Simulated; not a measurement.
Start of a relaxation of antipolar orthorhombic HfO2 with Ca and one O vacancy, 48 sites, prepared with a machine-learned potential:

```
CELL_PARAMETERS angstrom
     10.21160     0.00000     0.00000
      0.00000    10.09349     0.00000
      0.00000     0.00000     5.26872
ATOMIC_POSITIONS crystal
  Ca 0.37929 0.11977 0.47549
  Hf 0.87891 0.11553 0.46197
  Hf 0.12494 0.88588 0.53264
  Hf 0.62052 0.88868 0.53776
  Hf 0.37316 0.88603 0.97557
  Hf 0.87339 0.88768 0.96337
  Hf 0.12948 0.11356 0.02928
  Hf 0.62586 0.11258 0.03906
  Hf 0.10976 0.39220 0.52956
  Hf 0.63018 0.38602 0.53589
  Hf 0.36981 0.61975 0.47665
  Hf 0.86719 0.62294 0.46747
  Hf 0.12030 0.61574 0.03971
  Hf 0.62231 0.62217 0.03555
  Hf 0.38905 0.39123 0.99801
  Hf 0.87503 0.38354 0.96322
  O  0.49660 0.48277 0.27654
  O  0.99077 0.48003 0.26400
  O  0.99895 0.52665 0.74308
  O  0.50259 0.52348 0.75148
  O  0.25636 0.48850 0.75324
  O  0.75111 0.52332 0.75907
  O  0.24470 0.47488 0.25105
  O  0.74533 0.48264 0.23319
  O  0.24354 0.01074 0.75120
  O  0.75152 0.02416 0.73483
  O  0.24510 0.97012 0.24866
  O  0.75202 0.98122 0.25936
  O  0.99912 0.98118 0.23989
  O  0.50584 0.97251 0.24743
  O  0.50498 0.01115 0.78197
  O  0.99891 0.02225 0.75775
  O  0.81475 0.29239 0.62057
  O  0.18684 0.70643 0.37740
  O  0.68866 0.71453 0.37670
  O  0.43602 0.70772 0.13413
  O  0.94287 0.71488 0.13004
  O  0.05851 0.29000 0.86758
  O  0.55108 0.28117 0.84421
  O  0.07176 0.21189 0.37715
  O  0.56760 0.22701 0.33965
  O  0.44172 0.78509 0.63446
  O  0.93987 0.79052 0.62873
  O  0.19567 0.77043 0.86030
  O  0.69393 0.78880 0.87585
  O  0.30616 0.21902 0.06947
  O  0.81560 0.21209 0.12276
```

Level of theory: PBE (plane waves to 420 eV, PAW). Spin–orbit coupling is left out. Its k-point mesh 2×2×4, Fermi–Dirac width 0.01 eV.

Held fixed: nothing of the cell; free forces relaxed under 0.03 eV/Å.

Q: What does it relax into, and how much energy is released?

A: The energy falls by 0.320 eV, and the end has space group P1.

```
CELL_PARAMETERS angstrom
     10.30031     0.00651    -0.12886
      0.00643    10.13994     0.02628
     -0.06649     0.01372     5.30201
ATOMIC_POSITIONS crystal
  Ca 0.38128 0.12706 0.47680
  Hf 0.87364 0.11451 0.46804
  Hf 0.12619 0.88925 0.54382
  Hf 0.61457 0.88622 0.53723
  Hf 0.37460 0.89009 0.97248
  Hf 0.86912 0.89158 0.96729
  Hf 0.12874 0.10954 0.04290
  Hf 0.62409 0.11293 0.04181
  Hf 0.09993 0.37667 0.55506
  Hf 0.62988 0.38775 0.53427
  Hf 0.37393 0.61813 0.44387
  Hf 0.86854 0.62207 0.48230
  Hf 0.10596 0.63571 0.05276
  Hf 0.62488 0.62135 0.03666
  Hf 0.38808 0.38622 0.97226
  Hf 0.87483 0.38379 0.97894
  O  0.50026 0.47956 0.26210
  O  0.99609 0.48159 0.27802
  O  0.00670 0.52694 0.76087
  O  0.50087 0.53133 0.74358
  O  0.28758 0.40973 0.62188
  O  0.75343 0.52265 0.76935
  O  0.25763 0.51323 0.12718
  O  0.74853 0.48154 0.24167
  O  0.24283 0.01998 0.75620
  O  0.74793 0.02462 0.73623
  O  0.24444 0.96913 0.25707
  O  0.74935 0.97888 0.26324
  O  0.99670 0.97821 0.24928
  O  0.50292 0.97947 0.24635
  O  0.50394 0.01241 0.77978
  O  0.99719 0.02231 0.76579
  O  0.81808 0.29397 0.62684
  O  0.18507 0.70441 0.40049
  O  0.68822 0.71258 0.38455
  O  0.44724 0.71781 0.14010
  O  0.93015 0.71951 0.15451
  O  0.05271 0.28588 0.88254
  O  0.55271 0.28189 0.83872
  O  0.06407 0.20623 0.38329
  O  0.57523 0.22568 0.34311
  O  0.43485 0.78637 0.63083
  O  0.94287 0.78679 0.65306
  O  0.19476 0.78120 0.87465
  O  0.69207 0.78901 0.87603
  O  0.30093 0.22374 0.09166
  O  0.81403 0.21135 0.12749
```
